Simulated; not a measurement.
Take CdO in the rock salt structure (space group Fm-3m, No. 225; a = 4.768 Å) as the base. Axes: x, y, z lie along the cube axes.

Method: PBE (PAW, without spin-orbit coupling), earlier PAW set.

Before the change:

| Property | Result |
|---|---|
| Shortest interatomic distance | 2.384 Å |

Now apply this change: a free-standing slab of 6 layers (12 atoms, 2 a layer) is cut normal to the z axis, with 15 Å of vacuum and the in-plane cell held at bulk.

Estimate the effect on the excess energy per area of both faces, change of the spacing d12 from its bulk value of 2.384 Å, change of the spacing d23 from its bulk value of 2.384 Å and shortest interatomic distance.

The excess energy per area of both faces (slab less bulk energy over the cell's area: twice a surface energy) comes out as 1.1 J/m² (uncertain by up to 0.2 J/m²); the change of the spacing d12 from its bulk value of 2.384 Å amounts to -0.5 %; the change of the spacing d23 from its bulk value of 2.384 Å is 0.0 %; the shortest interatomic distance decreases by 0.016 Å, from 2.384 Å to 2.368 Å.

Slab and bulk use different k-meshes, which limits the precision of the excess energy. No phonon test of stability was made. All final runs are without spin polarisation.
